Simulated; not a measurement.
Cell and atoms of amorphous Cu24Zr24:

```yaml
crystal:
  lattice:
    - [9.23083, 0.12853, -0.01525]
    - [0.12853, 9.48994, 0.40082]
    - [-0.01525, 0.40082, 9.71491]
  atoms:
    - { symbol: Cu, position: [0.54570, 0.38107, 0.63894] }
    - { symbol: Cu, position: [0.89764, 0.83378, 0.14006] }
    - { symbol: Cu, position: [0.34082, 0.31026, 0.01026] }
    - { symbol: Cu, position: [0.41069, 0.36359, 0.40633] }
    - { symbol: Cu, position: [0.73147, 0.20460, 0.75096] }
    - { symbol: Cu, position: [0.94495, 0.32672, 0.41663] }
    - { symbol: Cu, position: [0.01935, 0.21667, 0.68651] }
    - { symbol: Cu, position: [0.67302, 0.94290, 0.05669] }
    - { symbol: Cu, position: [0.02383, 0.61227, 0.08282] }
    - { symbol: Cu, position: [0.26445, 0.56056, 0.97670] }
    - { symbol: Cu, position: [0.47833, 0.47586, 0.15883] }
    - { symbol: Cu, position: [0.73149, 0.19579, 0.01206] }
    - { symbol: Cu, position: [0.65792, 0.69122, 0.17760] }
    - { symbol: Cu, position: [0.82013, 0.73480, 0.59302] }
    - { symbol: Cu, position: [0.43676, 0.15441, 0.61047] }
    - { symbol: Cu, position: [0.33381, 0.70877, 0.74296] }
    - { symbol: Cu, position: [0.10526, 0.89222, 0.32479] }
    - { symbol: Cu, position: [0.15053, 0.15245, 0.94980] }
    - { symbol: Cu, position: [0.24701, 0.09540, 0.19055] }
    - { symbol: Cu, position: [0.15456, 0.46150, 0.48016] }
    - { symbol: Cu, position: [0.13683, 0.72148, 0.53938] }
    - { symbol: Cu, position: [0.44261, 0.90298, 0.19323] }
    - { symbol: Cu, position: [0.37305, 0.57930, 0.54798] }
    - { symbol: Cu, position: [0.58510, 0.63966, 0.69151] }
    - { symbol: Zr, position: [0.05479, 0.70003, 0.79847] }
    - { symbol: Zr, position: [0.62674, 0.92196, 0.68807] }
    - { symbol: Zr, position: [0.25838, 0.38149, 0.74240] }
    - { symbol: Zr, position: [0.19213, 0.17410, 0.45005] }
    - { symbol: Zr, position: [0.78081, 0.67976, 0.90797] }
    - { symbol: Zr, position: [0.90898, 0.00551, 0.88166] }
    - { symbol: Zr, position: [0.69710, 0.89845, 0.35812] }
    - { symbol: Zr, position: [0.94810, 0.63680, 0.35707] }
    - { symbol: Zr, position: [0.17559, 0.86935, 0.04596] }
    - { symbol: Zr, position: [0.52230, 0.18308, 0.21710] }
    - { symbol: Zr, position: [0.47406, 0.75614, 0.96674] }
    - { symbol: Zr, position: [0.86891, 0.46193, 0.65154] }
    - { symbol: Zr, position: [0.77985, 0.41979, 0.18280] }
    - { symbol: Zr, position: [0.95475, 0.37797, 0.92937] }
    - { symbol: Zr, position: [0.47144, 0.10045, 0.90210] }
    - { symbol: Zr, position: [0.58195, 0.43028, 0.90196] }
    - { symbol: Zr, position: [0.93030, 0.11701, 0.21573] }
    - { symbol: Zr, position: [0.95140, 0.98107, 0.54985] }
    - { symbol: Zr, position: [0.22759, 0.97984, 0.73820] }
    - { symbol: Zr, position: [0.15126, 0.37945, 0.19685] }
    - { symbol: Zr, position: [0.36738, 0.88737, 0.47168] }
    - { symbol: Zr, position: [0.30369, 0.65182, 0.27850] }
    - { symbol: Zr, position: [0.62744, 0.56018, 0.42813] }
    - { symbol: Zr, position: [0.69732, 0.20186, 0.47253] }
```

Level of theory: PBE, scalar-relativistic without spin-orbit coupling (plane waves to 420 eV, PAW). Neutral PBE cell, which sets pressure and energy at the relaxed geometry: sampling: a 2×2×2 Γ-centred mesh; Fermi-Dirac width 0.1 eV; no spin polarisation.

Preparation: random packing, a CHGNet melt and quench, and a DFT relaxation. The hot cell was widened where its pressure passed 15 GPa and was brought back towards the set density. It is the lowest in DFT energy of 3 quenches. It is a model cell: composition and starting density were chosen by hand, and all elements were melted together. No dispersion term was used. Its density started from a set value of 7.20 and ended at 7.26 g/cm³. The simulated quench (nominally 110 K/ps over its main leg) is rapid and tends to freeze in more defects than a deposited or slowly cooled glass has. One small periodic cell is one sample of the glass; other quenches scatter about these values. Volume and shape were free in the relaxation.

Is there a gap between the highest filled and lowest empty bands?


| Property | Value |
|---|---|
| Pressure left on a 2×2×2 Γ-centred mesh after the relaxation with other k-points (a residue, not a property of the glass) | 0.08 GPa |
| Largest force and stress component on that mesh (the relaxation ran on one k-point at (1/4, 1/4, 1/4)) | 0.21 eV/Å and 0.3 GPa |
| Gap on a 2×2×2 Γ-centred mesh (PBE) | none: the highest filled and lowest empty bands overlap by 0.02 eV, as in a metal |

Bonds are counted up to Cu-Cu 3.20 Å, Cu-Zr 3.78 Å, Zr-Zr 4.04 Å.
